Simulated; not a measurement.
## How the band gap of LiF (model structure, F-43m, No. 216, 2 atoms in the cell) moves with the method

No measured value is used here.

```
level (code)                      value (eV)  cell (Å³/atom)
--------------------  ----------------------  --------------
LDA                               ?            9.30
PBE                   7.65 (direct)           10.39
G0W0@PBEsol  12.68 ± 0.002 (direct)            9.99
```

Q: What belongs in the gaps?

A: 
- LDA, value (eV): 7.95 (direct)

Computed values are for a static lattice.  A ± on a computed value is a rough bar: the spread of its extrapolation, a floor set from checks against published values, or a statistical error. G0W0@PBEsol: a quasiparticle level at a band edge is in doubt. Values are at the level's own relaxed cell; G0W0@PBEsol at the PBEsol cell. The program's density-functional and Hartree–Fock values are scalar-relativistic unless marked +SOC, with PAW data made under PBE.

A model structure was made by putting elements into a prototype or built by hand; it is no filed structure, need not be a known phase, and can be a saddle point held by its symmetry.
